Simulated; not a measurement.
Consider AgI in the rock salt structure (space group Fm-3m, No. 225; a = 6.031 Å; a model cell, its experimental status unchecked).

Levels (PAW): PBE-D3(BJ) (420 eV, no spin-orbit coupling); HSE06 (420 eV, no spin-orbit coupling).

Its gap is 0.55 eV with PBE-D3(BJ) and 1.68 eV with HSE06.

The change: a negative pressure, −1 GPa.

With PBE-D3(BJ) the gap becomes 0.62 eV.

### Question
If the HSE06 correction stayed the same, what would the HSE06 gap be, and what does the HSE06 run give?

### Answer
A rigid correction of +1.13 eV gives 1.75 eV. The HSE06 run gives 1.76 eV, so the two effects roughly add.

Single points use the geometry relaxed with PBE-D3(BJ). HSE06 gaps are upper bounds (no full band path). Spin-orbit coupling, missing from the scalar runs, can matter with I. Load acts through the strain it causes; cell and atoms are relaxed under it. Stability against distortions was not tested. The base started in Pnma and relaxed to Fm-3m at this level. This is not the structure that AgI has at room temperature and ambient pressure.
